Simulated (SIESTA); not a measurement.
A user runs SIESTA on CsSO3 (R3m, 5 atoms in the cell) and asks whether the run is sound. The aim is a self-consistent single point with DFT, LDA PW92, numerical atomic orbitals DZP, PseudoDojo LDA standard norm-conserving potentials (rewritten from UPF to PSML).

Cell that was meant: a = 5.0383 Å, b = 5.0383 Å, c = 5.0383 Å, α = 77.33°, β = 77.33°, γ = 77.33°.

Part of the input:

```
OccupationFunction           MP
OccupationMPOrder            0
ElectronicTemperature        232.09 K
NetCharge                    -1.0

MaxSCFIterations             150
SCF.Mixer.Method             Pulay
```

Log, with long lists cut:

```
reinit: Reading from file input.fdf

reinit: System Name: CsSO3
reinit: System Label: CsSO3

   [... lines left out ...]
outcell: Cell angles (23,13,12) (deg):     77.3292     77.3292     77.3292
outcell: Cell volume (Ang**3)        :    119.7533
new_DM -- step:     1
Initializing Density Matrix...

Attempting to read DM from file... Failed...
DM filled with atomic data:
Note: For starting DM, Qtot, Tr[D*S] =         34.00000000         33.00000000

InitMesh: MESH = 60 x 60 x 60 = 216000
InitMesh: Mesh cutoff (required, used) =   400.000   425.542 Ry

stepf: Methfessel-Paxton step function
       Using Hermite-Gauss polynomials of order  0
        iscf     Eharris(eV)        E_KS(eV)     FreeEng(eV)     dDmax    Ef(eV) dHmax(eV)
   scf:    1    -2263.538684    -2284.671640    -2284.671640  0.992063 -1.884448  5.883910
   scf:    2    -2259.659878    -2278.726505    -2278.726505  0.374799 -2.335501  9.736992
   scf:    3    -2289.908302    -2287.375410    -2287.375410  0.210176 -2.800806  1.201334
   scf:    4    -2287.471297    -2287.435340    -2287.435340  0.050740 -3.046611  0.392413
   scf:    5    -2287.403245    -2287.429486    -2287.429486  0.012294 -3.029644  0.440645
   [... 2 lines left out ...]
   scf:    8    -2287.443335    -2287.443376    -2287.443376  0.000544 -3.104639  0.018884
   scf:    9    -2287.443405    -2287.443401    -2287.443401  0.000550 -3.107217  0.002608
   scf:   10    -2287.443401    -2287.443401    -2287.443401  0.000071 -3.106632  0.000264
   scf:   11    -2287.443401    -2287.443401    -2287.443401  0.000009 -3.106705  0.000094
SCF Convergence by DM+H criterion
max |DM_out - DM_in|         :     0.0000086464
max |H_out - H_in|      (eV) :     0.0000942550
SCF cycle converged after 11 iterations

Using DM_out to compute the final energy and forces

siesta: E_KS(eV) =            -2287.4434

siesta: E_KS - E_eggbox =     -2287.4434

siesta: Atomic forces (eV/Ang):
     1   -0.000000   -0.000000   -0.160504
     2    0.000000   -0.000002    7.475745
     3   -0.000000    1.755155   -2.438683
     4   -1.520007   -0.877577   -2.438683
     5    1.520007   -0.877577   -2.438683
   Tot    0.000000   -0.000000   -0.000808
   Max    7.475745
   Res    2.352244    sqrt( Sum f_i^2 / 3N )
   Max    7.475745    constrained

   [... lines left out ...]
siesta: FreeEng =     -2287.443401
   [... lines left out ...]
siesta:     0.000000    0.008246    0.000000
siesta:    -0.000000    0.000000    0.003656

siesta: Cell volume =        119.753263 Ang**3

siesta: Pressure (static):
siesta:                Solid            Molecule  Units
siesta:          -0.00007314         -0.00036417  Ry/Bohr**3
siesta:          -0.00671578         -0.03343638  eV/Ang**3
siesta:         -10.75987119        -53.57098534  kBar
```

### Question
Can these results be used? Check the input.

### Answer
The run is not sound. The fault is an unintended net charge. A charged periodic cell changes the electron count and is neutralised by a uniform background, so energy, forces and pressure belong to another system. To fix it, remove the charge. The run converged in 11 iterations without an error; against the sound input the pressure goes from -3.13 to -1.08 GPa, the largest force goes from 0.226 to 7.476 eV/Å and a clean gap of 1.69 eV is found on the mesh, where there was none. The full log also holds: “madelung: WARNING: Charged system, but not an atom or molecule.” and “madelung: WARNING: Energy correction terms can not be applied.”.

The sound input it was made from differs as follows (other fixes are possible):
```diff
-NetCharge                    -1.0
```

With that input, the run converged in 11 iterations: free energy E − TS -2283.1478 eV; Fermi level (on the code's own zero) -5.26 eV; pressure -3.13 GPa; largest force (vector length) 0.226 eV/Å (DFT, LDA PW92, numerical atomic orbitals DZP, PseudoDojo LDA standard norm-conserving potentials (rewritten from UPF to PSML)).

Both runs are without spin polarisation. The neutral cell has an odd number of electrons (33), so such a run can't give it a gap. Before it is called a metal, compare with a spin-polarised run that starts from a finite moment.

On the sound input: the starting cell comes from a database of computed structures (which also holds hypothetical and non-ambient phases and stackings), without a prior relaxation at this level. Values carry the incompleteness of an atom-centred basis. With a pressure of about -3 GPa the cell is away from its equilibrium volume at this level.
